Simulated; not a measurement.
Cl on the 1x1 (001) surface of tetragonal WSi2 (cut with top plane Si), one in a 2x2 cell: adsorption energies (eV for each) against ½ Cl2(g) (plane waves, PAW). Structures relaxed with PBE; the other functionals are single points on them, with slab and gas at the same level. No dispersion, zero-point or thermal terms. Rows are starts at which the adsorbate stayed.

Model: 25-atom slab, 6.4 Å thick at the start under the adsorbate (thin: gaps and levels are the slab's own), 5x5x1 mesh, Fermi-Dirac 0.1 eV, dipole correction, 12 atoms held, the rest relaxed; each run with such symmetry as its start has; no spin, no spin-orbit, no U, no dispersion correction.

| site | PBE | RPBE | r2SCAN |
|---|---|---|---|
| top Si | -2.19 | -2.08 | -2.37 |
| over W at depth 1.3 Å | -1.58 | -1.32 | -1.61 |
| bridge Si-Si (span 3.2 Å) | -1.45 | -1.32 | -1.51 |

RPBE moves the energies by 0.17 eV on average against PBE and puts 'top Si' lowest, as PBE does. r2SCAN moves the energies by -0.09 eV on average against PBE and puts 'top Si' lowest, as PBE does.

The program is a first-principles code.
